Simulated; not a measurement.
## What Pb on a Ti site (antisite), symmetric start does to PbTiO3

Take a 20-atom supercell of PbTiO3 (space group P4mm, No. 99; a = 3.8604 Å, c = 4.2601 Å) at its relaxed geometry as the base.

It is then changed as follows: one Ti atom is replaced by Pb, atoms relaxed at fixed cell.

The values are results of PBEsol, no SOC, not measurements. k-mesh 5×5×5 (Γ-centred); smearing 0.01 eV (Fermi–Dirac).

```json
{
 "pressure": "7.2 GPa (base 0.0 GPa)",
 "gap_of_the_supercell": "1.64 eV (base 1.70 eV)",
 "total_moment_of_the_cell": "0.0 μB",
 "energy_gained_by_relaxation": "2.28 eV",
 "largest_displacement_of_a_host_atom_from_its_site_in_the_perfect_cell": "0.22 Å",
 "mean_distance_from_the_defect_site_to_its_nearest_host_atoms": "2.06 Å (base 1.76 Å)"
}
```

Final structure:

```yaml
crystal:
  lattice:
    - [3.86044, -3.86044, -4.26010]
    - [-3.86044, 3.86044, -4.26010]
    - [3.86044, 3.86044, 4.26010]
  atoms:
    - { symbol: Pb, position: [0.52359, 0.52359, 0.50000] }
    - { symbol: Ti, position: [0.01318, 0.01318, 0.50000] }
    - { symbol: Ti, position: [0.01413, 0.51413, 0.00000] }
    - { symbol: Ti, position: [0.51413, 0.01413, 0.00000] }
    - { symbol: Pb, position: [0.49073, 0.49073, 0.98431] }
    - { symbol: Pb, position: [0.00641, 0.00641, 0.01569] }
    - { symbol: Pb, position: [0.00641, 0.49073, 0.50000] }
    - { symbol: Pb, position: [0.49073, 0.00641, 0.50000] }
    - { symbol: O, position: [0.28157, 0.28157, 0.50000] }
    - { symbol: O, position: [0.80548, 0.80548, 0.50000] }
    - { symbol: O, position: [0.80847, 0.30847, 0.00000] }
    - { symbol: O, position: [0.30847, 0.80847, 0.00000] }
    - { symbol: O, position: [0.57568, 0.31218, 0.23650] }
    - { symbol: O, position: [0.05550, 0.80585, 0.25035] }
    - { symbol: O, position: [0.05550, 0.30515, 0.74965] }
    - { symbol: O, position: [0.57568, 0.83918, 0.76350] }
    - { symbol: O, position: [0.31218, 0.57568, 0.23650] }
    - { symbol: O, position: [0.80585, 0.05550, 0.25035] }
    - { symbol: O, position: [0.83918, 0.57568, 0.76350] }
    - { symbol: O, position: [0.30515, 0.05550, 0.74965] }
```

The magnetic state is the one reached from the starting moments; the real material's order can differ, and small cells can't hold many antiferromagnetic ones. The cell is small, so the values are those of an ordered compound at a high defect concentration; dilute-limit values will differ. The defect started on the symmetric site and kept its symmetry, so it may sit on a saddle. With Pb present, leaving out spin-orbit coupling can change the band edges. Seeded moments were not kept for Pb on a Ti site (antisite). Spin-polarised in the final run: Pb on a Ti site (antisite); the other runs are not. The defect cell is spin-polarised and ends with 0.0 μB.
